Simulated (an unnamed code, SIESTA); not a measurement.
A SIESTA input for a self-consistent single point of NiPbF6 (R-3, 8 atoms in the cell) (DFT, GGA PBEsol+U, numerical atomic orbitals TZP, PseudoDojo PBEsol standard norm-conserving potentials (rewritten from UPF to PSML)):

```
# files in the folder: Ni.psml Pb.psml F.psml (PseudoDojo PBEsol standard)
SystemName  NiPbF6
SystemLabel siesta

NumberOfAtoms                8
NumberOfSpecies              3
%block ChemicalSpeciesLabel
  1 28 Ni
  2 82 Pb
  3 9 F
%endblock ChemicalSpeciesLabel
LatticeConstant              5.656728 Ang
%block LatticeVectors
     0.456424456    0.263516825    0.849844468
    -0.456424456    0.263516825    0.849844468
     0.000000000   -0.527033649    0.849844468
%endblock LatticeVectors
AtomicCoordinatesFormat      ScaledCartesian
%block AtomicCoordinatesAndAtomicSpecies
     0.000000000    0.000000000    0.000000000  1
     0.000000000    0.000000000    1.274766703  2
     0.138826063   -0.274010065    1.056790095  3
    -0.138826063    0.274010065    1.492743310  3
     0.167886608    0.257231948    1.056790095  3
    -0.167886608   -0.257231948    1.492743310  3
    -0.306712670    0.016778116    1.056790095  3
     0.306712670   -0.016778116    1.492743310  3
%endblock AtomicCoordinatesAndAtomicSpecies

XC.functional                GGA
XC.authors                   PBEsol
PAO.BasisSize                TZP
PAO.EnergyShift              0.01 Ry
MeshCutoff                   300 Ry
%block kgrid.MonkhorstPack
    3   0   0  0.0
    0   3   0  0.0
    0   0   3  0.0
%endblock kgrid.MonkhorstPack
OccupationFunction           FD
ElectronicTemperature        0.02 eV
Spin                         polarized
%block DM.InitSpin
  1 +2.00
  2 +0.00
  3 +0.00
  4 +0.00
  5 +0.00
  6 +0.00
  7 +0.00
  8 +0.00
%endblock DM.InitSpin
DFTU.ProjectorGenerationMethod 2
DFTU.CutoffNorm              0.9
DFTU.FirstIteration          true
%block DFTU.proj
  Ni 1
  n=3 2
  8.00 0.00
  0.00 0.00
%endblock DFTU.proj

MaxSCFIterations             150
SCF.Mixer.Method             Pulay
SCF.Mixer.Weight             0.1
SCF.Mixer.History            8
SCF.DM.Tolerance             1.0E-04
Diag.ParallelOverK           true
WriteForces                  true
Charge.Mulliken              end
```

**Question.** Translate this input to the unnamed code.

**Answer.** One input that does it (others would too):

Unnamed-code input:
```yaml
crystal:
  lattice:
    - [2.581869, 1.490643, 4.807339]
    - [-2.581869, 1.490643, 4.807339]
    - [0.000000, -2.981286, 4.807339]
  atoms:
    - { symbol: Ni, position: [0.000000, 0.000000, 0.000000], spin: 2.0 }
    - { symbol: Pb, position: [0.500000, 0.500000, 0.500000] }
    - { symbol: F, position: [0.393280, 0.089120, 0.761110] }
    - { symbol: F, position: [0.606720, 0.910880, 0.238890] }
    - { symbol: F, position: [0.761110, 0.393280, 0.089120] }
    - { symbol: F, position: [0.238890, 0.606720, 0.910880] }
    - { symbol: F, position: [0.089120, 0.761110, 0.393280] }
    - { symbol: F, position: [0.910880, 0.238890, 0.606720] }
kpoints:
  mp_grid:
    grid: [3, 3, 3]
hamiltonian:
  xc: pbesol
  pseudopotentials:
    paw: { folder: ./paw }
    kind: paw
  hubbard:
    sites:
      - { species: Ni, l: d, u_eff: 8.0 }
    projectors: ortho-atomic
magnetization:
  spin_polarized: true
scf:
  occupations:
    method: fermi_dirac
    width: 0.02 eV
output:
  forces: true
  eigenvalues: true
  stress: true
```

Basis, cutoffs, solver keys and any potentials are the target program's own. This input uses DFT, PBEsol+U, plane waves, PAW files made with PBE.

The starting cell comes from a database of computed structures (which also holds hypothetical and non-ambient phases and stackings), without a prior relaxation at this level. Its lattice was rescaled by a random factor within 2.5 % of one.
